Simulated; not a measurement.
Base system: GaSb in the zinc blende structure (space group F-43m, No. 216).

```cif
data_GaSb
_chemical_formula_sum 'Sb1 Ga1'
_space_group_name_H-M_alt 'P 1'
_space_group_IT_number 1
_cell_length_a 4.39402
_cell_length_b 4.39402
_cell_length_c 4.39402
_cell_angle_alpha 60.000
_cell_angle_beta 60.000
_cell_angle_gamma 60.000
loop_
_space_group_symop_operation_xyz
  'x, y, z'
loop_
_atom_site_label
_atom_site_type_symbol
_atom_site_fract_x
_atom_site_fract_y
_atom_site_fract_z
_atom_site_occupancy
Sb1 Sb 0.75000 0.75000 0.75000 1
Ga1 Ga 0.00000 0.00000 0.00000 1
```

Computed with PBE (PAW, no spin-orbit coupling), earlier PAW set.

For the base:

- Gap character = absent
- Density = 5.30 g/cm³

It is then changed as follows: cell and atoms relaxed at a pressure of 9 GPa.

**Question.** What happens to the gap character?

**Answer.** The gap character goes from absent to indirect, Γ → L.

**Question.** What happens to the electron mass?

**Answer.** The electron mass comes out as 1.7 mₑ along k, 0.088 mₑ across (at L).

**Question.** What happens to the density?

**Answer.** The density increases by 0.81 g/cm³ (5.30 g/cm³ → 6.11 g/cm³).

Spin-orbit coupling, missing from the scalar runs, can matter with Sb. Load acts through the strain it causes; cell and atoms are relaxed under it. Masses are band curvatures over ±0.01 Å⁻¹ around the edge. Along k means along the line from Γ to the band edge. Stability against distortions was not tested. Tetrahedral semiconductors of this kind turn to denser phases somewhere between about 1 and 50 GPa; those were not computed, so compressed cells here can lie past the real transition. All final runs are without spin polarisation.
